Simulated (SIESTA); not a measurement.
A short convergence ladder for RuO2 (P4_2/mnm, 6 atoms in the cell)

```xyz
6
Lattice="4.5035 0.0000 0.0000 0.0000 4.5035 0.0000 0.0000 0.0000 3.1193" Properties=species:S:1:pos:R:3 pbc="T T T"
Ru     0.0000     0.0000     0.0000
Ru     2.2517     2.2517     1.5597
O      1.3781     1.3781     0.0000
O      3.6298     0.8737     1.5597
O      0.8737     3.6298     1.5597
O      3.1254     3.1254     0.0000
```

Base method: SIESTA with GGA PBEsol, numerical atomic orbitals DZP, PseudoDojo PBEsol standard norm-conserving potentials (rewritten from UPF to PSML).

Base settings: XC.functional = GGA; XC.authors = PBEsol; potentials = PseudoDojo PBEsol standard; PAO.BasisSize = DZP; PAO.EnergyShift = 0.01 Ry; MeshCutoff = 400 Ry; kgrid.MonkhorstPack = 4 4 5; OccupationFunction = MP; OccupationMPOrder = 0; ElectronicTemperature = 1160.45 K.

Core times come from one kind of shared machine, to one figure; runs under 30 s give none.

**The force threshold of a relaxation**

On RuO2 (Cmm2, 6 atoms in the cell): one atom moved by 0.15 angstrom.

In this ladder: MD.TypeOfRun = CG; MD.Steps = 40.

The mesh stays at the base's, so the ladder's end is converged at best in this setting alone.

Only quantities that move along the ladder and can be compared are tabulated.

| MD.MaxForceTol | free energy less the last step's (meV/atom) | largest force left (eV/Å) | relaxation steps | core time / last (rough) |
|---|---|---|---|---|
| 0.2 eV/Ang | 1.10 | 0.1912 | 6 | 0.4 |
| 0.1 eV/Ang | 0.05 | 0.0782 | 9 | 0.6 |
| 0.05 eV/Ang | 0.00 | 0.0154 | 13 | 0.7 |
| 0.03 eV/Ang | 0.00 | 0.0154 | 13 | 0.8 |
| 0.02 eV/Ang | 0.00 | 0.0154 | 13 | 0.8 |
| 0.01 eV/Ang | 0.00 | 0.0026 | 15 | 0.7 |
| 0.005 eV/Ang | 0.00 | 0.0026 | 15 | 0.9 |
| 0.002 eV/Ang | 0.00 | 0.0012 | 17 | 1 |
| 0.001 eV/Ang | 0.00 | 0.0007 | 18 | 1 |

Coarsest MD.MaxForceTol that holds the free energy within 1 meV/atom of the last step, with all finer ones: 0.1 eV/Ang; the step before is off by 1.1 meV/atom.

Coarsest MD.MaxForceTol that holds the largest force left within 0.01 eV/Å of the last step, with all finer ones: 0.01 eV/Ang; the step before is off by 0.015 eV/Å.

On the base run: the starting cell has typed, rounded lattice constants, without a prior relaxation at this level. Its lattice was rescaled by up to half a per cent. Spin polarisation is off. Values carry the incompleteness of an atom-centred basis. Without a gap this mesh is coarse (it stands for a supercell whose shortest vector is 16 Å).
